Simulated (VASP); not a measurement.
**Ge: energy against volume**

Ge (diamond, Fd-3m, 22.725 Å³/atom and stress up to 0.25 GPa in the relaxed cell, cube axes along x, y and z) under an equal strain ε along all three axes. r2SCAN in VASP (plane waves, PAW), 480 eV, 10×10×10 Γ-centred mesh, Gaussian smearing 0.05 eV; ions are relaxed, or left where forces stay under 0.02 eV/Å, within the symmetry of each cell.

Here V stands for volume and E for E less E0.

| volume (Å³/atom) | E less E0 (meV/atom) | pressure (GPa) |
|---|---|---|
| 20.740 | ? | ? |
| 21.388 | 24.26 | 5.41 |
| 21.717 | 14.24 | 3.95 |
| 22.050 | 6.98 | 2.62 |
| 22.385 | 2.34 | 1.41 |
| 22.725 | 0.00 | 0.25 |
| 23.067 | 0.13 | -0.81 |
| 23.413 | 2.48 | -1.77 |
| 23.763 | 6.82 | -2.63 |
| 24.116 | 13.12 | -3.48 |

**Question.** Using the third-order Birch-Murnaghan form, a cubic in V^(-2/3), estimate the missing E at V = 20.740 from the other rows, showing the fit.

**Answer.** With u = V^(-2/3) - 0.1247, the rows have u = 0.0050836, 0.0037695, 0.0024728, 0.0012008, -0.0000581, -0.0012932, -0.0025120, -0.0037147, -0.0048983. Least squares gives E = 0.113 + 923.7·u + 741825·u² + 2148366·u³. Residuals (row less fit): -0.002, -0.011, 0.014, 0.044, -0.062, -0.024, 0.040, 0.012, -0.015; standard error 0.042 (degrees of freedom: 5). Its minimum lies at u = -0.0006243, so V0 = (0.1240757)^(-3/2) = 22.88. There d²E/du² = 1476000 and d³E/du³ = 1.289e7, so B0 = (4/9) × 22.88^(-7/3) × 1476000 × 0.160218 = 70.7 GPa (the last factor turns the table's units into GPa). At the withheld row, u = 0.0077730, so E = 0.113 + 923.7 × 0.0077730 + 741825 × 0.0077730² + 2148366 × 0.0077730³ = 53.123 meV/atom. The calculation gives 53.23 meV/atom, 0.107 meV/atom above the prediction (0.2 % of the range of E in the table). The row lies outside the fitted rows, so this is an extrapolation. From the scatter of the fitted rows alone, a prediction at this place has a standard error of 0.200 meV/atom, so the miss is 0.5 times that.

This level leaves no gap over 0.05 eV at strain 1.50, 2.00 %. Other structures, which can take over under pressure, weren't tried. The pressures are the runs' own stresses at a fixed plane-wave cutoff. They lie slightly below the pressures that follow from the slope of the energies, so they vanish at a smaller volume than V0. The same form fitted to the pressure column gives B0' = 5.1. Rows are the converged runs of the series near zero and its far end; series whose fitted rows scatter by over a few per cent of the range, as at a crossing or softening among them, aren't shown in this form.
